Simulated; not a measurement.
```yaml
crystal:
  lattice:
    - [3.75505, 0.00000, 0.00000]
    - [-1.87752, 3.25197, 0.00000]
    - [0.00000, 0.00000, 39.94000]
  atoms:
    - { symbol: Se, position: [0.66667, 0.33333, 0.23365] }
    - { symbol: Zr, position: [0.00000, 0.00000, 0.27355] }
    - { symbol: Se, position: [0.33333, 0.66667, 0.31335] }
    - { symbol: Se, position: [0.66667, 0.33333, 0.38486] }
    - { symbol: Zr, position: [0.00000, 0.00000, 0.42465] }
    - { symbol: Se, position: [0.33333, 0.66667, 0.46443] }
    - { symbol: Se, position: [0.66667, 0.33333, 0.53557] }
    - { symbol: Zr, position: [0.00000, 0.00000, 0.57535] }
    - { symbol: Se, position: [0.33333, 0.66667, 0.61514] }
    - { symbol: Se, position: [0.66667, 0.33333, 0.68665] }
    - { symbol: Zr, position: [0.00000, 0.00000, 0.72645] }
    - { symbol: Se, position: [0.33333, 0.66667, 0.76635] }
```

Method: PBE+D3(BJ) (plane waves to 420 eV, PAW). No spin–orbit coupling; PBE gaps are too small against experiment. Its k-point mesh 9×9×1, Fermi–Dirac width 0.01 eV. A dipole correction is on.

Question: Name the layers and their stacking, and give its gap.

Answer: 4 layers of ZrSe2, started at parallel, no shift (ZrSe2 octahedral (1T); facing atoms over hollows or bridges).
| Property | Value |
|---|---|
| step of the vacuum level across the stack (top less bottom) | 0.00 eV |
| PBE gap over the mesh and listed points off it | 0.24 eV, indirect (lowest direct gap 1.03 eV) |
| valence and conduction edges under the vacuum level of the lower face | 5.51 and 5.27 eV |
